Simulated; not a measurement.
# A computed series for MgMnF6: magnetic orders

Start from MgMnF₆ (space group R-3, No. 148; a = 5.0346 Å, c = 13.1737 Å (hexagonal axes); ferromagnetic; a cell from a computed database, its experimental status unchecked).

Each order is relaxed in cell and atoms; arrows give the starting signs on the magnetic atoms.

Level of theory: PBEsol+U (U_eff on d states: Mn 3.90 eV), PAW, 420 eV (no SOC).

Notes on the quantities. gap character: in this cell's own zone, which can be folded.

```json
[
 {"variant": "base", "gap character": "–", "band gap": "2.82 eV"},
 {"variant": "↑↓ start, q = (0, 1/2, 1/2), 16 atoms", "gap character": "indirect, R₂ → U₂", "band gap": "2.95 eV"},
 {"variant": "↑↓ start, q = (1/2, 1/2, 1/2), 16 atoms", "gap character": "indirect, L → F", "band gap": "3.08 eV"},
 {"variant": "↑↓ start, q = (0, 0, 1/2), 16 atoms", "gap character": "indirect, X → U", "band gap": "___"}
]
```

Task: Complete the table.

Result: 
- ↑↓ start, q = (0, 0, 1/2), 16 atoms, band gap: 2.97 eV

Other magnetic orders, which the real material may have, were not ruled out. No phonon test of stability was made. In the antiparallel orders both spins have the same band energies, so only the ferromagnetic gap can be a spin-flip gap (one between edges of opposite spin only). The U values are a database's picks, fitted on other projectors than the ortho-atomic ones used here. k-point labels follow each cell's own Brillouin zone.
